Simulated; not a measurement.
Zinc-blende ZnO (metastable phase) was calculated with PBE (PAW).

Run with plane-wave cutoff 520 eV, 12×12×12 k mesh, Fermi–Dirac smearing 0.01 eV, scalar-relativistic PAW data made under PBE.

The direct gap at Γ against volume; x = 100 ln(V/12.308 Å³). One gap is withheld.

```tsv
V (Å³/atom)	x	gap (eV)
11.570	-6.18	?
11.816	-4.08	0.700
12.062	-2.02	0.672
12.308	0.00	0.644
12.554	1.98	0.616
12.800	3.92	0.589
13.046	5.82	0.561
```

**Question.** Fit a straight line to the rows shown, give the volume deformation potential and predict the withheld gap.

**Answer.** Means of the 6 rows: x̄ = 0.937, ȳ = 0.6303 eV. Σ(x − x̄)(y − ȳ) = -0.9623 and Σ(x − x̄)² = 68.622, so the slope is -0.0140 eV per unit of x, and dE_g/d ln V = -1.4 eV. At x = -6.18: 0.6303 + (-0.0140) × (-6.18 − (0.937)) = 0.730 eV. The run gives 0.728 eV, 0.002 eV below the line.

Measured, for comparison: band gap 3.27 eV (temperature not stated, not corrected to a static lattice, thin film (phase not grown in bulk); the source names no primary; as tabulated in Aras and Kılıç (2014), arXiv:1312.4272). Computed (rounded) less measured: band gap -2.63 eV.
